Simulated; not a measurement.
A periodic model of liquid or glassy (it is in mid-quench) hafnia (Hf₁₈O₃₅): The frame is taken from the quench, at a set temperature of 2392 K (mean kinetic temperature of the ramp that ends there 2493 K), run with the CHGNet potential and a short-range wall. O atoms were pushed apart under 1.9 Å during the dynamics, to hinder bonds among them. The volume is set by the preparation, not predicted. It is a model cell: composition and starting density were chosen by hand, and all elements were melted together. Formal charges leave 2 electrons over. Levels lie close to the Fermi energy in this frame, and no moments were tried. The stretch lasted under a few ps.

```
Hf18O35
1.0
    8.81895     0.00000     0.00000
    0.00000     8.81895     0.00000
    0.00000     0.00000     8.81895
Hf O
18 35
Cartesian
  3.53185   0.61426   0.96844
  7.60284   0.73733   3.10923
  2.59951   5.96135   4.60840
  2.44709   3.31695   7.25253
  2.29982   7.71381   6.94302
  3.53988   5.70185   0.52798
  2.20313   1.18041   4.12725
  5.40863   1.15352   5.88442
  8.62213   1.43991   8.17854
  8.67045   5.35456   8.25875
  8.26635   7.43994   5.43999
  6.26393   3.62170   1.01641
  8.14190   3.63364   4.93086
  0.88082   7.52922   2.15979
  0.92471   3.65111   2.10574
  5.23004   4.59926   6.44884
  5.24748   7.28793   3.95790
  6.01490   7.91133   8.15589
  1.30025   4.15142   4.18399
  0.59243   8.68646   6.38094
  5.99376   1.09954   4.10563
  1.80461   7.43529   0.47359
  1.83154   4.12935   0.23592
  3.52951   2.08329   5.29184
  3.52148   8.72703   3.14543
  2.44320   2.37630   2.33855
  1.68289   1.25264   8.05877
  4.58908   3.73858   7.96106
  4.38923   6.49479   7.62221
  7.71057   0.53785   1.05490
  0.34216   1.22850   4.54997
  0.91281   0.66918   2.07422
  2.60526   5.86429   2.65323
  6.75255   1.21525   7.19218
  4.56664   5.77031   4.44741
  5.21420   7.83637   1.01678
  8.24481   2.94744   0.66731
  0.44146   3.55750   7.13964
  6.08612   3.21877   5.16283
  4.73798   4.73670   1.68717
  7.19351   7.87721   3.72916
  7.32528   5.44976   5.23190
  6.08656   8.05084   5.96517
  7.61314   6.88207   7.99210
  1.02046   6.29722   6.47831
  4.95234   2.02307   1.17647
  3.55057   7.87861   5.32678
  7.64868   3.80415   3.13976
  4.22961   0.16192   7.81330
  1.20010   7.42186   4.22149
  6.79134   4.29380   8.00065
  3.02741   4.94719   6.37002
  8.77391   5.75214   1.69939
```

Computed with PBE, scalar-relativistic without spin-orbit coupling (plane waves to 420 eV, PAW). Sampling: the zone centre alone; Fermi-Dirac width 0.1 eV; no spin polarisation. One k-point is coarse where levels lie close to the Fermi energy, as here: forces can move by some tenths of an eV/Å on a denser mesh.

Task: What static pressure (without the ions' kinetic part) does the frame have on this sampling and cutoff?

Result: 2.69 GPa

Task: What forces act on the atoms?

Result: 
| atom | Fx | Fy | Fz |
|---|---|---|---|
| Hf1 | 1.50 | 1.57 | 1.18 |
| Hf2 | 2.40 | 5.36 | -3.63 |
| Hf3 | -3.11 | -2.02 | -0.85 |
| Hf4 | 0.35 | -2.29 | 0.20 |
| Hf5 | 1.80 | 3.22 | 2.51 |
| Hf6 | -0.33 | -0.42 | 1.77 |
| Hf7 | 3.19 | -0.21 | -3.23 |
| Hf8 | -4.06 | 2.01 | -0.24 |
| Hf9 | -2.66 | -0.32 | 1.07 |
| Hf10 | 1.16 | -2.83 | 0.79 |
| Hf11 | -0.35 | -2.31 | 1.36 |
| Hf12 | -2.67 | -2.30 | 0.70 |
| Hf13 | -0.30 | 1.24 | 1.46 |
| Hf14 | 0.72 | -2.29 | 0.61 |
| Hf15 | 0.30 | 1.16 | 1.01 |
| Hf16 | 2.33 | 2.09 | -2.55 |
| Hf17 | -0.09 | 8.44 | -1.28 |
| Hf18 | -1.84 | 2.07 | -1.07 |
| O19 | -0.90 | -0.14 | 0.24 |
| O20 | -0.05 | 0.99 | 2.48 |
| O21 | -0.21 | -0.59 | -2.38 |
| O22 | 2.93 | -0.57 | -3.03 |
| O23 | 1.39 | 2.26 | 0.56 |
| O24 | -1.01 | 0.42 | 2.22 |
| O25 | 0.61 | -0.31 | -2.47 |
| O26 | 0.21 | 0.26 | 0.73 |
| O27 | 3.75 | 0.78 | 0.64 |
| O28 | -3.58 | -2.22 | 2.02 |
| O29 | 1.10 | -0.65 | 1.06 |
| O30 | -1.38 | -1.29 | -1.50 |
| O31 | -4.28 | 2.17 | -0.73 |
| O32 | 0.24 | -0.94 | 1.64 |
| O33 | -0.40 | 0.65 | -2.66 |
| O34 | 3.22 | 0.34 | 2.82 |
| O35 | 0.01 | -6.57 | 2.04 |
| O36 | -2.45 | -0.63 | 3.84 |
| O37 | 1.18 | 1.12 | 1.10 |
| O38 | -0.79 | -0.61 | -1.97 |
| O39 | -0.25 | -0.02 | 3.06 |
| O40 | 1.30 | 1.09 | -0.67 |
| O41 | 1.23 | -4.68 | -0.67 |
| O42 | 0.79 | 1.38 | 1.45 |
| O43 | 0.83 | -2.32 | -1.65 |
| O44 | 1.26 | 0.52 | -1.04 |
| O45 | -1.37 | -1.80 | 0.55 |
| O46 | 0.52 | -0.48 | -0.35 |
| O47 | -1.17 | -0.78 | 0.80 |
| O48 | 0.26 | -1.86 | -3.51 |
| O49 | -1.51 | 1.59 | -0.19 |
| O50 | -1.59 | 0.59 | -0.77 |
| O51 | 1.48 | 2.15 | -0.06 |
| O52 | 0.70 | -1.02 | -0.96 |
| O53 | -0.40 | -1.00 | -2.43 |
(forces in eV/Å)
